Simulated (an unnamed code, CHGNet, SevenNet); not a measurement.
## How the c axis length of PbI2 (R-3m, No. 166) moves with the method

No measured value is used here.

Put these levels in order of the c axis length that they give for PbI2 (R-3m, No. 166), smallest first: CHGNet 0.3.0, PBEsol (unnamed code), SevenNet-0.

PBEsol (21.447 Å), CHGNet 0.3.0 (23.791 Å), SevenNet-0 (23.939 Å)

Density-functional levels without +SOC have no spin–orbit coupling. PBEsol: the cell comes from a level without a dispersion term, which matters for the spacing of layers, chains or molecules. The unnamed code's density-functional and Hartree–Fock values are scalar-relativistic unless marked +SOC, with PAW data made under PBE.

Machine-learned potentials (CHGNet 0.3.0, SevenNet-0) are trained on DFT data: a solid inside that data is no test of them.
